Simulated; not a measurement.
Base system: CdO in the rock salt structure (space group Fm-3m, No. 225; a = 4.706 Å).

Computed with plane-wave PAW DFT at the r2SCAN level (unnamed code 500 eV), spin-orbit coupling left out.

Base values:

The lattice parameter a is 8.893 bohr.

One thing is altered: a negative pressure, −2 GPa.

### Question
Estimate the effect on the lattice parameter a.

### Answer
The lattice parameter a goes up by 0.041 bohr, from 8.893 bohr to 8.934 bohr.

Load acts through the strain it causes; cell and atoms are relaxed under it. Stability against distortions was not tested.
